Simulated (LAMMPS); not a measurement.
System: a symmetric tilt boundary about [1-10] in Au (fcc), boundary plane (112) of one grain on (-1-12) of the other.

Computed with classical force field (static), pair style eam, the elements' _u3.eam files (universal-3 set of Foiles, Baskes and Daw) (LAMMPS).

Starting crystal:

Au has the cubic space group Fm-3m (No. 225), the fcc (Cu type) structure, Pearson symbol cF4. Cell: a = b = c = 4.0800 Å, α = β = γ = 90.00°. Au on 4a is surrounded by 12 Au at 2.885 Å (cuboctahedral). (Neighbours: up to the widest gap in distance over summed covalent radii, below 1.35, at either atom.)

### Question
Estimate the boundary energy (lowest found), the largest excess energy of an atom for this model.

### Answer
boundary energy (lowest found): 0.387 J/m²; largest excess energy of an atom: 0.080 eV.
